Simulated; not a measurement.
## CuPt, pressure series

Consider CuPt (space group R-3m, No. 166; a = 2.698 Å, c = 12.750 Å (hexagonal axes); a cell from a computed database, its experimental status unchecked).

Cell and atoms are relaxed at each pressure.

Method: PBEsol, scalar-relativistic without spin-orbit coupling.

Notes on the quantities. enthalpy: H = E + PV relative to the base's energy.

```json
[
 {"case": "base", "lattice parameter a": "2.698 Å", "enthalpy": "–"},
 {"case": "pressure −2 GPa", "lattice parameter a": "2.706 Å", "enthalpy": "-0.17 eV/atom"},
 {"case": "pressure −1 GPa", "lattice parameter a": "___", "enthalpy": "-0.08 eV/atom"},
 {"case": "pressure 0.3 GPa", "lattice parameter a": "2.697 Å", "enthalpy": "+0.03 eV/atom"},
 {"case": "pressure 0.7 GPa", "lattice parameter a": "2.696 Å", "enthalpy": "+0.06 eV/atom"},
 {"case": "pressure 1.5 GPa", "lattice parameter a": "2.693 Å", "enthalpy": "+0.13 eV/atom"},
 {"case": "pressure 3 GPa", "lattice parameter a": "2.688 Å", "enthalpy": "+0.25 eV/atom"},
 {"case": "pressure 5 GPa", "lattice parameter a": "2.681 Å", "enthalpy": "+0.41 eV/atom"},
 {"case": "pressure 7.5 GPa", "lattice parameter a": "2.673 Å", "enthalpy": "+0.62 eV/atom"},
 {"case": "pressure 10 GPa", "lattice parameter a": "2.666 Å", "enthalpy": "+0.82 eV/atom"}
]
```

Problem. Complete the table.

Solution. 
- pressure −1 GPa, lattice parameter a: 2.702 Å

Load acts through the strain it causes; cell and atoms are relaxed under it. Whether these cells are dynamically stable was not tested. Competing high-pressure phases were not computed. The final runs are not spin-polarised.
